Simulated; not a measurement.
Start from Mg2Ge in the anti-fluorite structure (space group Fm-3m, No. 225; a = 6.364 Å).

Structures relaxed with Kohn–Sham DFT with the PBEsol functional, run with PAW and 420 eV plane waves, no spin-orbit coupling.

Base:

Simulated powder pattern, Mo Kα, λ = 0.71073 Å (kinematic, ideal powder, no thermal factors, no anomalous dispersion; the 10 strongest lines at most, above 2 %, up to 2θ = 40°):

```tsv
2θ (°)	I/Imax (%)	hkl
11.10	83	(111)
12.82	4.2	(200)
18.17	100	(220)
21.34	46	(311)
25.81	18	(400)
28.17	20	(331)
31.75	37	(422)
33.73	15	(511)
36.83	11	(440)
38.58	14	(531)
```

Perturbation: cell and atoms relaxed at a pressure of 22.5 GPa.

**Question.** How do the reflections move or split?

**Answer.** 
Simulated powder pattern, Mo Kα, λ = 0.71073 Å (kinematic, ideal powder, no thermal factors, no anomalous dispersion; the 10 strongest lines at most, above 2 %, up to 2θ = 40°):

```json
[
 {"2θ (°)": "12.09", "d (Å)": "3.375", "I/Imax (%)": "85", "hkl": "(111)"},
 {"2θ (°)": "13.97", "d (Å)": "2.923", "I/Imax (%)": "4.4", "hkl": "(200)"},
 {"2θ (°)": "19.80", "d (Å)": "2.067", "I/Imax (%)": "100", "hkl": "(220)"},
 {"2θ (°)": "23.26", "d (Å)": "1.763", "I/Imax (%)": "45", "hkl": "(311)"},
 {"2θ (°)": "28.15", "d (Å)": "1.461", "I/Imax (%)": "18", "hkl": "(400)"},
 {"2θ (°)": "30.73", "d (Å)": "1.341", "I/Imax (%)": "19", "hkl": "(331)"},
 {"2θ (°)": "31.55", "d (Å)": "1.307", "I/Imax (%)": "2.1", "hkl": "(420)"},
 {"2θ (°)": "34.65", "d (Å)": "1.193", "I/Imax (%)": "35", "hkl": "(422)"},
 {"2θ (°)": "36.83", "d (Å)": "1.125", "I/Imax (%)": "14", "hkl": "(511)"}
]
```

The indices refer to the base's conventional cell; one index is shown for lines that coincide.

Load acts through the strain it causes; cell and atoms are relaxed under it. Stability against distortions was not tested. No other phases were tried under pressure. All final runs are without spin polarisation.
